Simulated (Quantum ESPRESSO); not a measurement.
**Worked example: self-consistent single point of LaMg (Pm-3m, 2 atoms in the cell) in Quantum ESPRESSO**

Level of theory: PBEsol, PseudoDojo standard norm-conserving (PBESOL) pseudopotentials (plane waves; Quantum ESPRESSO).

Input:

```fortran
&control
 calculation = 'scf'
 prefix = 'scf'
 outdir = './tmp/'
 pseudo_dir = './'
 tprnfor = .true.
 tstress = .true.
/
&system
 ibrav = 0
 nat = 2
 ntyp = 2
 ecutwfc = 110
 occupations = 'smearing'
 smearing = 'mp'
 degauss = 0.0073499
/
&electrons
 conv_thr = 1e-10
 mixing_beta = 0.5
/
ATOMIC_SPECIES
La   138.9055  La.upf
Mg    24.3050  Mg.upf
ATOMIC_POSITIONS angstrom
La    2.025353000    2.025353000    2.025353000
Mg    0.000000000    0.000000000    0.000000000
K_POINTS automatic
8 8 8  0 0 0
CELL_PARAMETERS angstrom
   4.050706000     0.000000000     0.000000000
   0.000000000     4.050706000     0.000000000
   0.000000000     0.000000000     4.050706000
```

Log, with long lists cut:

```
     Message from routine setup:
     using ibrav=0 with symmetry is DISCOURAGED, use correct ibrav instead
     G-vector sticks info
     --------------------
     sticks:   dense  smooth     PW     G-vecs:    dense   smooth      PW
     Sum        2061    2061    593                69983    69983   10779

     bravais-lattice index     =            0
     lattice parameter (alat)  =       7.6547  a.u.
     unit-cell volume          =     448.5272 (a.u.)^3
     number of atoms/cell      =            2
     number of atomic types    =            2
     number of electrons       =        21.00
     number of Kohn-Sham states=           15
     kinetic-energy cutoff     =     110.0000  Ry
     charge density cutoff     =     440.0000  Ry
     scf convergence threshold =      1.0E-10
     mixing beta               =       0.5000
     number of iterations used =            8  plain     mixing
     Exchange-correlation= PBESOL
                           (   1   4  10   8   0   0   0)

     crystal axes: (cart. coord. in units of alat)
               a(1) = (   1.000000   0.000000   0.000000 )
               a(2) = (   0.000000   1.000000   0.000000 )
               a(3) = (   0.000000   0.000000   1.000000 )

     reciprocal axes: (cart. coord. in units 2 pi/alat)
               b(1) = (  1.000000  0.000000  0.000000 )
               b(2) = (  0.000000  1.000000  0.000000 )
               b(3) = (  0.000000  0.000000  1.000000 )

     ./La.upf
     Pseudo is Norm-conserving + core correction, Zval = 11.0
     Using radial grid of 1812 points,  8 beta functions with:

     ./Mg.upf
     Pseudo is Norm-conserving, Zval = 10.0
     Using radial grid of 1510 points,  4 beta functions with:

     atomic species   valence    mass     pseudopotential
     La               11.00   138.90550     La( 1.00)
     Mg               10.00    24.30500     Mg( 1.00)

     48 Sym. Ops., with inversion, found

   Cartesian axes

     site n.     atom                  positions (alat units)
         1        La     tau(   1) = (   0.5000000   0.5000000   0.5000000  )
         2        Mg     tau(   2) = (   0.0000000   0.0000000   0.0000000  )

     number of k points=    35  Methfessel-Paxton smearing, width (Ry)=  0.0073
                       cart. coord. in units 2pi/alat
        k(    1) = (   0.0000000   0.0000000   0.0000000), wk =   0.0039062
        k(    2) = (   0.0000000   0.0000000   0.1250000), wk =   0.0234375
        k(    3) = (   0.0000000   0.0000000   0.2500000), wk =   0.0234375
   [... 32 lines left out ...]

     Dense  grid:    69983 G-vectors     FFT dimensions: (  54,  54,  54)

     Initial potential from superposition of free atoms

     starting charge      20.9911, renormalised to      21.0000

     Self-consistent Calculation

     iteration #  1     ecut=   110.00 Ry     beta= 0.50
     Davidson diagonalization with overlap
     ethr =  1.00E-02,  avg # of iterations =  3.9

     Threshold (ethr) on eigenvalues was too large:
     Diagonalizing with lowered threshold

     Davidson diagonalization with overlap
     c_bands:  3 eigenvalues not converged
     c_bands:  1 eigenvalues not converged
     c_bands:  1 eigenvalues not converged
     c_bands:  4 eigenvalues not converged
     c_bands:  2 eigenvalues not converged
     c_bands:  2 eigenvalues not converged
   [... 3 lines left out ...]
     c_bands:  4 eigenvalues not converged
     c_bands:  1 eigenvalues not converged
     c_bands:  1 eigenvalues not converged
     c_bands:  2 eigenvalues not converged
     c_bands:  1 eigenvalues not converged
     ethr =  7.44E-05,  avg # of iterations = 16.2

     total energy              =    -188.84139063 Ry
     estimated scf accuracy    <       0.01180446 Ry

     iteration #  2     ecut=   110.00 Ry     beta= 0.50
     Davidson diagonalization with overlap
     c_bands:  1 eigenvalues not converged
     ethr =  5.62E-05,  avg # of iterations =  4.4

     total energy              =    -188.84262981 Ry
     estimated scf accuracy    <       0.00132419 Ry

     iteration #  3     ecut=   110.00 Ry     beta= 0.50
     Davidson diagonalization with overlap
     c_bands:  5 eigenvalues not converged
     c_bands:  2 eigenvalues not converged
     c_bands:  1 eigenvalues not converged
     c_bands:  2 eigenvalues not converged
     c_bands:  2 eigenvalues not converged
     c_bands:  4 eigenvalues not converged
     c_bands:  1 eigenvalues not converged
     c_bands:  1 eigenvalues not converged
     c_bands:  1 eigenvalues not converged
     c_bands:  1 eigenvalues not converged
     ethr =  6.31E-06,  avg # of iterations = 12.5

     total energy              =    -188.84354299 Ry
     estimated scf accuracy    <       0.00020215 Ry

   [... 5 blocks of this kind left out ...]

     iteration #  9     ecut=   110.00 Ry     beta= 0.50
     Davidson diagonalization with overlap
     c_bands:  2 eigenvalues not converged
     c_bands:  1 eigenvalues not converged
     c_bands:  2 eigenvalues not converged
     c_bands:  1 eigenvalues not converged
     ethr =  8.63E-12,  avg # of iterations = 13.1

     total energy              =    -188.84360161 Ry
     estimated scf accuracy    <          1.1E-10 Ry

     iteration # 10     ecut=   110.00 Ry     beta= 0.50
     Davidson diagonalization with overlap
     c_bands:  1 eigenvalues not converged
     c_bands:  3 eigenvalues not converged
     c_bands:  1 eigenvalues not converged
     ethr =  5.22E-13,  avg # of iterations =  9.8

     End of self-consistent calculation

          k = 0.0000 0.0000 0.0000 (  8733 PWs)   bands (ev):

   -67.5355 -34.4992 -34.4992 -34.4992 -25.2716  -8.7353  -8.7353  -8.7353
     3.1058   7.3159   7.3159   9.2409   9.2414   9.2473   9.3110

          k = 0.0000 0.0000 0.1250 (  8713 PWs)   bands (ev):

   -67.5355 -34.4993 -34.4992 -34.4992 -25.2678  -8.7970  -8.7298  -8.7298
     3.3031   7.3938   7.3943   9.1681   9.2345   9.2386   9.2808

   [... 33 blocks of this kind left out ...]

     the Fermi energy is     7.8057 ev

!    total energy              =    -188.84360160 Ry
     estimated scf accuracy    <          1.1E-11 Ry
     smearing contrib. (-TS)   =      -0.00017386 Ry
     internal energy E=F+TS    =    -188.84342774 Ry

     The total energy is F=E-TS. E is the sum of the following terms:
     one-electron contribution =    -105.69076251 Ry
     hartree contribution      =      53.90556239 Ry
     xc contribution           =     -32.09447497 Ry
     ewald contribution        =    -104.96375265 Ry

     convergence has been achieved in  10 iterations

     Forces acting on atoms (cartesian axes, Ry/au):

     atom    1 type  1   force =     0.00000000    0.00000000    0.00000000
     atom    2 type  2   force =     0.00000000    0.00000000    0.00000000

     Total force =     0.000000     Total SCF correction =     0.000000

          total   stress  (Ry/bohr**3)                   (kbar)     P=      -32.08
  -0.00021809   0.00000000   0.00000000          -32.08        0.00        0.00
   0.00000000  -0.00021809   0.00000000            0.00      -32.08        0.00
   0.00000000   0.00000000  -0.00021809            0.00        0.00      -32.08

   JOB DONE.
```

The run converged in 10 iterations.

The starting cell comes from a database of computed structures (which also holds hypothetical and non-ambient phases and stackings), without a prior relaxation at this level. Its lattice was rescaled by a random factor within 2.5 % of one. With a pressure of about -3 GPa the cell is away from its equilibrium volume at this level.

Cost on one core of a shared machine: roughly 60 s.
